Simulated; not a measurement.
Start of a relaxation of Ni-slab on TaC(111), Ta-ended-slab (a run towards one local minimum of the spacing) (with Ta of the lower layer towards Ni of the upper; layers strained to one cell; started ferromagnetic):

```xyz
56
Lattice="6.1933 0.0000 0.0000 -3.0966 5.3636 0.0000 0.0000 0.0000 34.3990" Properties=species:S:1:pos:R:3 pbc="T T T"
Ta     0.0000     1.7878     9.0000
Ta    -1.5483     4.4696     9.0000
Ta     3.0967     1.7878     9.0000
Ta     1.5483     4.4696     9.0000
C      1.5483     0.8939    10.2875
C      0.0000     3.5757    10.2875
C      4.6450     0.8939    10.2875
C      3.0967     3.5757    10.2875
Ta     0.0000     0.0000    11.5750
Ta    -1.5483     2.6818    11.5750
Ta     3.0966     0.0000    11.5750
Ta     1.5483     2.6818    11.5750
C      0.0000     1.7878    12.8625
C     -1.5483     4.4696    12.8625
C      3.0967     1.7878    12.8625
C      1.5483     4.4696    12.8625
Ta     1.5483     0.8939    14.1500
Ta     0.0000     3.5757    14.1500
Ta     4.6450     0.8939    14.1500
Ta     3.0967     3.5757    14.1500
C      0.0000     0.0000    15.4375
C     -1.5483     2.6818    15.4375
C      3.0966     0.0000    15.4375
C      1.5483     2.6818    15.4375
Ta     0.0000     1.7878    16.7250
Ta    -1.5483     4.4696    16.7250
Ta     3.0967     1.7878    16.7250
Ta     1.5483     4.4696    16.7250
Ni     1.3271     0.2554    19.3710
Ni     0.8848     2.5541    19.3710
Ni     0.4424     4.8527    19.3710
Ni     3.0967     1.7878    19.3710
Ni     2.6543     4.0865    19.3710
Ni     5.3085     1.0216    19.3710
Ni    -1.3271     3.3203    19.3710
Ni    -2.2119     4.3419    21.3802
Ni     0.4424     1.2770    21.3802
Ni     0.0000     3.5757    21.3802
Ni     2.6543     0.5108    21.3802
Ni     2.2119     2.8095    21.3802
Ni     1.7695     5.1081    21.3802
Ni     4.4238     2.0433    21.3802
Ni     0.0000     0.0000    23.3894
Ni    -0.4424     2.2987    23.3894
Ni    -0.8848     4.5973    23.3894
Ni     1.7695     1.5324    23.3894
Ni     1.3271     3.8311    23.3894
Ni     3.9814     0.7662    23.3894
Ni     3.5390     3.0649    23.3894
Ni     1.3271     0.2554    25.3985
Ni     0.8848     2.5541    25.3985
Ni     0.4424     4.8527    25.3985
Ni     3.0967     1.7878    25.3985
Ni     2.6543     4.0865    25.3985
Ni     5.3085     1.0216    25.3985
Ni    -1.3271     3.3203    25.3985
```
Starting moments (μB, in the order of the record's atoms Ta Ta Ta Ta C C C C Ta Ta Ta Ta C C C C Ta Ta Ta Ta C C C C Ta Ta Ta Ta Ni Ni Ni Ni Ni Ni Ni Ni Ni Ni Ni Ni Ni Ni Ni Ni Ni Ni Ni Ni Ni Ni Ni Ni Ni Ni Ni Ni): 0.0 0.0 0.0 0.0 0.0 0.0 0.0 0.0 0.0 0.0 0.0 0.0 0.0 0.0 0.0 0.0 0.0 0.0 0.0 0.0 0.0 0.0 0.0 0.0 0.0 0.0 0.0 0.0 0.7 0.7 0.7 0.7 0.7 0.7 0.7 0.7 0.7 0.7 0.7 0.7 0.7 0.7 0.7 0.7 0.7 0.7 0.7 0.7 0.7 0.7 0.7 0.7 0.7 0.7 0.7 0.7.

All values below come from PBE+D3(BJ) (plane waves to 420 eV, PAW). Scalar-relativistic, without spin–orbit coupling. Its k-point mesh 6×6×1, Fermi–Dirac width 0.05 eV. A dipole correction is on.

Held fixed: the whole cell; x and y of atoms 43, 44, 45, 46, 47, 48, 49, 50, 51, 52, 53, 54, 55, 56 are held; free forces relaxed under 0.02 eV/Å.

### Question
What does it relax into, and how much energy is released?

### Answer
The energy falls by 3.254 eV, and the end has space group P3, which the start had and the run cannot lower; the largest move of an atom within the cell is 0.364 Å (Ni34).

```xyz
56
Lattice="6.1933 0.0000 0.0000 -3.0966 5.3636 0.0000 0.0000 0.0000 34.3990" Properties=species:S:1:pos:R:3 pbc="T T T"
Ta     0.0001     1.7873     9.2202
Ta    -1.5489     4.4698     9.2202
Ta     3.0966     1.7879     9.2205
Ta     1.5487     4.4700     9.2202
C      1.5486     0.8938    10.3952
C      0.0000     3.5757    10.3926
C      4.6449     0.8942    10.3952
C      3.0964     3.5755    10.3952
Ta     0.0000     0.0000    11.7033
Ta    -1.5487     2.6820    11.7028
Ta     3.0970     0.0002    11.7028
Ta     1.5483     2.6813    11.7028
C     -0.0001     1.7885    13.0301
C     -1.5477     4.4694    13.0301
C      3.0966     1.7879    13.0265
C      1.5478     4.4692    13.0301
Ta     1.5518     0.8980    14.3639
Ta     0.0000     3.5757    14.3655
Ta     4.6397     0.8949    14.3639
Ta     3.0985     3.5706    14.3639
C      0.0000     0.0000    15.6454
C     -1.5600     2.6719    15.6482
C      3.0939     0.0151    15.6482
C      1.5627     2.6766    15.6482
Ta    -0.0021     1.7926    16.8530
Ta    -1.5431     4.4691    16.8530
Ta     3.0966     1.7879    16.9208
Ta     1.5452     4.4654    16.8530
Ni     1.3143     0.3165    19.0127
Ni     0.9340     2.6048    19.0331
Ni     0.3738     4.8700    19.0331
Ni     3.0966     1.7879    19.3704
Ni     2.7136     4.0671    19.0127
Ni     5.2621     0.9800    19.0127
Ni    -1.3078     3.2523    19.0331
Ni    -2.2045     4.3382    21.1289
Ni     0.4419     1.2853    21.1289
Ni     0.0000     3.5757    21.1538
Ni     2.6402     0.4972    21.2614
Ni     2.2072     2.8285    21.2614
Ni     1.7626     5.1036    21.1289
Ni     4.4426     2.0378    21.2614
Ni     0.0000     0.0000    23.1935
Ni    -0.4424     2.2987    23.2669
Ni    -0.8848     4.5973    23.2669
Ni     1.7695     1.5324    23.2863
Ni     1.3271     3.8311    23.2669
Ni     3.9814     0.7662    23.2863
Ni     3.5390     3.0649    23.2863
Ni     1.3271     0.2554    25.3154
Ni     0.8848     2.5541    25.3405
Ni     0.4424     4.8527    25.3405
Ni     3.0966     1.7879    25.3554
Ni     2.6543     4.0865    25.3154
Ni     5.3085     1.0216    25.3154
Ni    -1.3271     3.3203    25.3405
```
Starting moments (μB, in the order of the record's atoms Ta Ta Ta Ta C C C C Ta Ta Ta Ta C C C C Ta Ta Ta Ta C C C C Ta Ta Ta Ta Ni Ni Ni Ni Ni Ni Ni Ni Ni Ni Ni Ni Ni Ni Ni Ni Ni Ni Ni Ni Ni Ni Ni Ni Ni Ni Ni Ni): 0.0 0.0 0.0 0.0 0.0 0.0 0.0 0.0 0.0 0.0 0.0 0.0 0.0 0.0 0.0 0.0 0.0 0.0 0.0 0.0 0.0 0.0 0.0 0.0 0.0 0.0 0.0 0.0 0.7 0.7 0.7 0.7 0.7 0.7 0.7 0.7 0.7 0.7 0.7 0.7 0.7 0.7 0.7 0.7 0.7 0.7 0.7 0.7 0.7 0.7 0.7 0.7 0.7 0.7 0.7 0.7.
